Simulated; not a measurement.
# Short convergence ladders for LaPb₃ (Pm-3m, 4 atoms in the cell)

```xyz
4
Lattice="4.9335 0.0000 0.0000 0.0000 4.9335 0.0000 0.0000 0.0000 4.9335" Properties=species:S:1:pos:R:3 pbc="T T T"
La     0.0000     0.0000     0.0000
Pb     0.0000     2.4667     2.4667
Pb     2.4667     0.0000     2.4667
Pb     2.4667     2.4667     0.0000
```

Base method: LDA (PW92), default PAW files made with PBE (plane waves).

Base settings: basis.ecutwfc = 420 eV; kpoints.mp_grid.grid = 7 7 7; hamiltonian.xc = lda; hamiltonian.pseudopotentials = {kind: paw} (the program's default PAW files); scf.occupations.method = gaussian; scf.occupations.width = 0.1 eV.

Core times come from one kind of shared machine, to one figure; runs under 30 s give none.

**Zone-centre phonons against the cutoff**

In this ladder: phonons.method = dfpt.

The mesh stays at the base's, so the ladder's end is converged at best in this setting alone.

Frequencies are those of the unrelaxed cell, without the LO-TO term of polar crystals.

Only quantities that move along the ladder and can be compared are tabulated.

```tsv
basis.ecutwfc	highest zone-centre frequency (cm⁻¹)	lowest optical frequency (cm⁻¹)	core time / last (rough)
210 eV	110.6	68.0	0.2
250 eV	112.6	40.1	0.2
295 eV	110.3	52.5	0.3
355 eV	110.1	51.9	0.4
420 eV	110.1	51.9	0.5
505 eV	110.0	51.9	0.6
630 eV	110.0	51.8	1
```

Coarsest basis.ecutwfc that holds the lowest optical frequency within 2 cm⁻¹ of the last step, with all finer ones: 295 eV, at about 0.3 of the last step's time; the step before is off by 12 cm⁻¹.

Coarsest basis.ecutwfc that holds the highest zone-centre frequency within 1 cm⁻¹ of the last step, with all finer ones: 295 eV, at about 0.3 of the last step's time; the step before is off by 2.6 cm⁻¹.

**Zone-centre phonons against the mesh**

In this ladder: phonons.method = dfpt.

Frequencies are those of the unrelaxed cell, without the LO-TO term of polar crystals.

Only quantities that move along the ladder and can be compared are tabulated.

```tsv
kpoints.mp_grid.grid	highest zone-centre frequency (cm⁻¹)	lowest optical frequency (cm⁻¹)	core time / last (rough)
2 2 2	96.2	-31.6	–
3 3 3	98.9	53.5	–
4 4 4	97.8	48.3	0.04
5 5 5	109.1	49.9	0.04
10 10 10	108.8	50.6	0.6
12 12 12	108.4	50.3	1
```

Coarsest kpoints.mp_grid.grid that holds the lowest optical frequency within 5 cm⁻¹ of the last step, with all finer ones: 3 3 3; the step before gives an imaginary frequency (printed as negative), a false instability that the finer meshes remove.

Coarsest kpoints.mp_grid.grid that holds the highest zone-centre frequency within 2 cm⁻¹ of the last step, with all finer ones: 5 5 5, at about 0.04 of the last step's time; the step before is off by 11 cm⁻¹.

Two neighbours can agree and both be off: 3 3 3 and 4 4 4 differ by 1.1 cm⁻¹ in the highest zone-centre frequency, yet both lie about 10 cm⁻¹ from the last step.

On the base run: the starting cell comes from a database of computed structures (which also holds hypothetical and non-ambient phases and stackings), without a prior relaxation at this level. Its lattice was rescaled by up to half a per cent. In the base run, with a pressure of about -3 GPa the cell is away from its equilibrium volume at this level.

Keys are those of the program.
